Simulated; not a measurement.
```yaml
crystal:
  lattice:
    - [3.99954, 4.05031, 0.00108]
    - [-4.01687, 4.06767, 0.00285]
    - [-0.00181, 0.00413, 7.96101]
  atoms:
    - { symbol: K, position: [0.99936, 0.00146, 0.00359] }
    - { symbol: K, position: [0.99923, 0.00168, 0.50329] }
    - { symbol: Na, position: [0.51471, 0.53307, 0.00596] }
    - { symbol: Na, position: [0.51419, 0.53279, 0.50578] }
    - { symbol: Nb, position: [0.50032, 0.01981, 0.25419] }
    - { symbol: Ta, position: [0.50303, 0.00892, 0.75411] }
    - { symbol: Nb, position: [0.00322, 0.51682, 0.25453] }
    - { symbol: Ta, position: [0.00486, 0.50625, 0.75444] }
    - { symbol: O, position: [0.49705, 0.97856, 0.00254] }
    - { symbol: O, position: [0.49663, 0.97850, 0.50213] }
    - { symbol: O, position: [0.99301, 0.48616, 0.00242] }
    - { symbol: O, position: [0.99364, 0.48622, 0.50237] }
    - { symbol: O, position: [0.25319, 0.72593, 0.25225] }
    - { symbol: O, position: [0.25054, 0.73138, 0.75243] }
    - { symbol: O, position: [0.73572, 0.24338, 0.25249] }
    - { symbol: O, position: [0.73959, 0.24222, 0.75218] }
    - { symbol: O, position: [0.24121, 0.23032, 0.25208] }
    - { symbol: O, position: [0.24393, 0.23509, 0.75214] }
    - { symbol: O, position: [0.75004, 0.73756, 0.25229] }
    - { symbol: O, position: [0.74665, 0.73742, 0.75195] }
```

Computed with PBE (plane waves to 420 eV, PAW). No spin–orbit coupling; the runs are not spin-polarised; PBE gaps are too small against experiment. Its k-point mesh 4×4×3, Fermi–Dirac width 0.01 eV.

**Question.** Give the composition and order of this alloy cell, and its volume, bond lengths and gap.

**Answer.** A 20-atom cell of (K,Na)(Nb,Ta)O3 started in the perovskite structure, site fractions K 0.500, Na 0.500, Nb 0.500, Ta 0.500, short-range order -0.33 among the nearest K/Na sites and +0.33 among the nearest Nb/Ta sites (0 is random, a negative value favours unlike neighbours, a positive one like neighbours), space group P1 at the end.
```
Quantity                                                                                         Value
--------------------------------------------------------  --------------------------------------------
volume per atom                                                                               12.95 Å³
K–O bonds (within 1.22 times the sum of covalent radii)   2.850 Å on average, from 2.752 to 2.947 (24)
Na–O bonds (within 1.22 times the sum of covalent radii)  2.679 Å on average, from 2.548 to 2.752 (12)
Nb–O bonds (within 1.22 times the sum of covalent radii)  2.015 Å on average, from 1.863 to 2.205 (12)
O–Ta bonds (within 1.22 times the sum of covalent radii)  2.012 Å on average, from 1.907 to 2.154 (12)
PBE gap over the mesh and listed points off it                                                 2.15 eV
```
